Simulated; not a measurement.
A geometry from early in the relaxation of H2S on the (0001) surface of 4H silicon carbide (H on every top atom; a constructed slab, bottom: 1 H on 1 bottom sites), one in a cell of 33 Å², started at the site 'top H'.

```
CELL_PARAMETERS angstrom
      6.18818     0.00000     0.00000
     -3.09409     5.35912     0.00000
      0.00000     0.00000    30.00000
ATOMIC_POSITIONS crystal
  C  0.00000 0.00000 0.35699
  C  0.00000 0.50000 0.35699
  C  0.50000 0.00000 0.35699
  C  0.50000 0.50000 0.35699
  Si 0.33333 0.16667 0.37813
  Si 0.33333 0.66667 0.37813
  Si 0.83333 0.16667 0.37813
  Si 0.83333 0.66667 0.37813
  C  0.33333 0.16667 0.44144
  C  0.33333 0.66667 0.44144
  C  0.83333 0.16667 0.44144
  C  0.83333 0.66667 0.44144
  Si 0.00000 0.00000 0.46251
  Si 0.00000 0.50000 0.46251
  Si 0.50000 0.00000 0.46251
  Si 0.50000 0.50000 0.46251
  C  0.99959 0.99977 0.52539
  C  0.00002 0.50000 0.52555
  C  0.50023 0.99980 0.52539
  C  0.50024 0.50042 0.52539
  Si 0.16715 0.33287 0.54635
  Si 0.16714 0.83424 0.54635
  Si 0.66578 0.33289 0.54636
  Si 0.66668 0.83333 0.54652
  C  0.16768 0.33236 0.60938
  C  0.16766 0.83515 0.60941
  C  0.66498 0.33247 0.60940
  C  0.66671 0.83332 0.60999
  Si 0.00064 0.00030 0.63004
  Si 0.00018 0.49993 0.62869
  Si 0.49984 0.00036 0.63005
  Si 0.49974 0.49938 0.63012
  H  0.00000 0.00000 0.32024
  H  0.00000 0.50000 0.32024
  H  0.50000 0.00000 0.32024
  H  0.50000 0.50000 0.32024
  H  0.00039 0.00005 0.68036
  H  0.99832 0.49994 0.67870
  H  0.50012 0.00030 0.68036
  H  0.49975 0.49966 0.68036
  S  0.00001 0.50000 0.74982
  H  0.24125 0.68170 0.74037
  H  0.05974 0.31844 0.74034
```

Set-up: 43 atoms, 10.8 Å thick at the start with caps and adatoms under the adsorbate (thin: gaps and levels are the slab's own); mesh 4x4x1; 0.01 eV smearing; dipole correction on; one frame; no symmetry held; no spin, no spin-orbit, no U.

**Question.** Which of the free atoms feel forces over three tenths of the largest with PBE with D3(BJ) dispersion, and what are they? Held atoms (counted from 1): 1, 2, 3, 4, 5, 6, 7, 8, 9, 10, 11, 12, 13, 14, 15, 16, 33, 34, 35, 36.

**Answer.** 

```json
[
 {"atom": "S41", "Fx (eV/Å)": "0.90", "Fy": "0.00", "Fz": "0.85"},
 {"atom": "H38", "Fx (eV/Å)": "-0.02", "Fy": "0.00", "Fz": "-0.67"},
 {"atom": "H42", "Fx (eV/Å)": "-0.44", "Fy": "-0.35", "Fz": "0.12"},
 {"atom": "H43", "Fx (eV/Å)": "-0.44", "Fy": "0.35", "Fz": "0.12"},
 {"atom": "Si30", "Fx (eV/Å)": "-0.01", "Fy": "0.00", "Fz": "0.29"}
]
```
